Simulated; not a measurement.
Start of a relaxation of fcc Cu (0 0 1) on tetragonal ZrO2 (0 0 1) (film strained to the substrate, started from cuts of the bulks and a machine-learned relaxation; slabs Zr6O10 and Cu12, which can lie off the formulas), prepared with a machine-learned potential:

```yaml
crystal:
  lattice:
    - [3.62105, 0.00000, -0.01661]
    - [0.00000, 3.62105, -0.06272]
    - [0.17084, -0.79741, 26.46171]
  atoms:
    - { symbol: Zr, position: [0.51286, 0.41318, 0.04106] }
    - { symbol: Zr, position: [0.99582, 0.95237, 0.13801] }
    - { symbol: O, position: [0.00778, 0.43718, 0.09593] }
    - { symbol: O, position: [0.50723, 0.92847, 0.08065] }
    - { symbol: Zr, position: [0.49319, 0.49930, 0.23745] }
    - { symbol: Zr, position: [0.99228, 0.03402, 0.33722] }
    - { symbol: O, position: [0.99402, 0.48386, 0.19678] }
    - { symbol: O, position: [0.98914, 0.51987, 0.29635] }
    - { symbol: O, position: [0.49573, 0.97857, 0.17960] }
    - { symbol: O, position: [0.48938, 0.01364, 0.27830] }
    - { symbol: Zr, position: [0.49345, 0.57331, 0.43662] }
    - { symbol: Zr, position: [0.01108, 0.10723, 0.53354] }
    - { symbol: O, position: [0.99406, 0.55425, 0.39503] }
    - { symbol: O, position: [0.00418, 0.59418, 0.49398] }
    - { symbol: O, position: [0.49215, 0.04860, 0.37793] }
    - { symbol: O, position: [0.50588, 0.08771, 0.47881] }
    - { symbol: Cu, position: [0.07080, 0.20123, 0.68476] }
    - { symbol: Cu, position: [0.57345, 0.70274, 0.68509] }
    - { symbol: Cu, position: [0.56373, 0.17749, 0.61574] }
    - { symbol: Cu, position: [0.07292, 0.67475, 0.61684] }
    - { symbol: Cu, position: [0.07384, 0.25770, 0.82136] }
    - { symbol: Cu, position: [0.57452, 0.75826, 0.82147] }
    - { symbol: Cu, position: [0.57428, 0.22872, 0.75310] }
    - { symbol: Cu, position: [0.07469, 0.72871, 0.75299] }
    - { symbol: Cu, position: [0.06226, 0.31639, 0.95894] }
    - { symbol: Cu, position: [0.57009, 0.82274, 0.95743] }
    - { symbol: Cu, position: [0.56938, 0.28925, 0.88966] }
    - { symbol: Cu, position: [0.07147, 0.78662, 0.88944] }
```

The numbers are results of PBE (plane waves to 420 eV, PAW), not measurements. No spin–orbit coupling; the runs are not spin-polarised. Its k-point mesh 9×9×1, Fermi–Dirac width 0.05 eV.

Held fixed: cell quantities a, b, gamma; free forces relaxed under 0.04 eV/Å.

Problem. What does it relax into, and how much energy is released?

Solution. The energy falls by 0.179 eV, and the end has space group P1.

```yaml
crystal:
  lattice:
    - [3.62103, -0.00007, -0.01983]
    - [-0.00018, 3.62026, -0.09838]
    - [0.14690, -1.05951, 26.36504]
  atoms:
    - { symbol: Zr, position: [0.52904, 0.38458, 0.04388] }
    - { symbol: Zr, position: [0.02690, 0.93112, 0.13855] }
    - { symbol: O, position: [0.02867, 0.41101, 0.09678] }
    - { symbol: O, position: [0.52860, 0.90323, 0.08181] }
    - { symbol: Zr, position: [0.52669, 0.48318, 0.23761] }
    - { symbol: Zr, position: [0.02679, 0.03189, 0.33697] }
    - { symbol: O, position: [0.02656, 0.46329, 0.19712] }
    - { symbol: O, position: [0.02474, 0.51219, 0.29684] }
    - { symbol: O, position: [0.52700, 0.95406, 0.17910] }
    - { symbol: O, position: [0.52475, 0.00284, 0.27775] }
    - { symbol: Zr, position: [0.52689, 0.58144, 0.43604] }
    - { symbol: Zr, position: [0.02913, 0.12785, 0.53071] }
    - { symbol: O, position: [0.02707, 0.56066, 0.39549] }
    - { symbol: O, position: [0.02872, 0.60924, 0.49278] }
    - { symbol: O, position: [0.52660, 0.05175, 0.37746] }
    - { symbol: O, position: [0.52881, 0.10180, 0.47780] }
    - { symbol: Cu, position: [0.03273, 0.20360, 0.68348] }
    - { symbol: Cu, position: [0.53305, 0.70412, 0.68437] }
    - { symbol: Cu, position: [0.53178, 0.16821, 0.61149] }
    - { symbol: Cu, position: [0.03265, 0.67002, 0.61536] }
    - { symbol: Cu, position: [0.03302, 0.27192, 0.82170] }
    - { symbol: Cu, position: [0.53330, 0.77211, 0.82195] }
    - { symbol: Cu, position: [0.53304, 0.23792, 0.75287] }
    - { symbol: Cu, position: [0.03332, 0.73775, 0.75261] }
    - { symbol: Cu, position: [0.03168, 0.34193, 0.96307] }
    - { symbol: Cu, position: [0.53250, 0.84038, 0.95921] }
    - { symbol: Cu, position: [0.53266, 0.30645, 0.89108] }
    - { symbol: Cu, position: [0.03297, 0.80583, 0.89019] }
```
